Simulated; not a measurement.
A set of cells, compared by their spacing of layers.

Cell A: BC3 (P6/mmm), 8 atoms in the cell; this is a structure built by hand that this text hasn't matched to a measured one, k-point mesh 10×12×12 on the run's own vectors.
```
CELL_PARAMETERS angstrom
      0.00000     0.00000     3.68110
      5.15829     0.00000     0.00000
     -2.57914     4.46721     0.00000
ATOMIC_POSITIONS crystal
  B  0.00000 0.66667 0.33333
  C  0.00000 0.84123 0.68245
  C  0.00000 0.68245 0.84123
  C  0.00000 0.84123 0.15877
  C  0.00000 0.15877 0.31755
  B  0.00000 0.33333 0.66667
  C  0.00000 0.15877 0.84123
  C  0.00000 0.31755 0.15877
```

Cell B: BC3 (P3₂21), 24 atoms in the cell; this is a structure built by hand that this text hasn't matched to a measured one, k-point mesh 8×8×4 on the run's own vectors.
```yaml
crystal:
  lattice:
    - [5.16018, 0.00000, 0.00000]
    - [-2.58009, 4.46885, 0.00000]
    - [0.00000, 0.00000, 9.82022]
  atoms:
    - { symbol: B, position: [0.48190, 0.14861, 0.99920] }
    - { symbol: C, position: [0.65663, 0.49786, 0.00052] }
    - { symbol: B, position: [0.66671, 0.51810, 0.33253] }
    - { symbol: C, position: [0.84123, 0.34337, 0.33386] }
    - { symbol: B, position: [0.85139, 0.33329, 0.66587] }
    - { symbol: C, position: [0.50214, 0.15877, 0.66719] }
    - { symbol: C, position: [0.49786, 0.65663, 0.99948] }
    - { symbol: C, position: [0.65668, 0.97416, 0.99921] }
    - { symbol: C, position: [0.68252, 0.02584, 0.33412] }
    - { symbol: C, position: [0.84124, 0.86706, 0.33361] }
    - { symbol: C, position: [0.86706, 0.84124, 0.66639] }
    - { symbol: B, position: [0.51810, 0.66671, 0.66747] }
    - { symbol: C, position: [0.97418, 0.13294, 0.99972] }
    - { symbol: B, position: [0.14861, 0.48190, 0.00080] }
    - { symbol: C, position: [0.15877, 0.50214, 0.33281] }
    - { symbol: C, position: [0.31748, 0.34332, 0.33255] }
    - { symbol: C, position: [0.34332, 0.31748, 0.66745] }
    - { symbol: C, position: [0.02582, 0.15876, 0.66694] }
    - { symbol: C, position: [0.97416, 0.65668, 0.00079] }
    - { symbol: C, position: [0.13294, 0.97418, 0.00028] }
    - { symbol: C, position: [0.15876, 0.02582, 0.33306] }
    - { symbol: B, position: [0.33329, 0.85139, 0.33413] }
    - { symbol: C, position: [0.34337, 0.84123, 0.66614] }
    - { symbol: C, position: [0.02584, 0.68252, 0.66588] }
```

Plane-wave PAW calculations with the program, its default PAW set. Each column's cells are at rest at that level. The structures are the rest points that the relaxations reached, not proven lowest. Larger cells are relaxed from a start prepared with the learned potential CHGNet, on a coarser mesh till forces fall under 0.03 eV/Å, which some starts already meet. The meshes named are those of the closing points. For stacks the gap between the facing planes of neighbouring layers, for slabs the distance of the two top planes (atoms within 0.45 Å in height make one plane), for layered crystals the repeat.

Values (Å):

| system | PBE+D3(BJ) |
|---|---|
| A | 3.68 (repeat) |
| B | 3.27 (repeat) |

With PBE+D3(BJ) the value of A exceeds that of B by 0.41 Å.
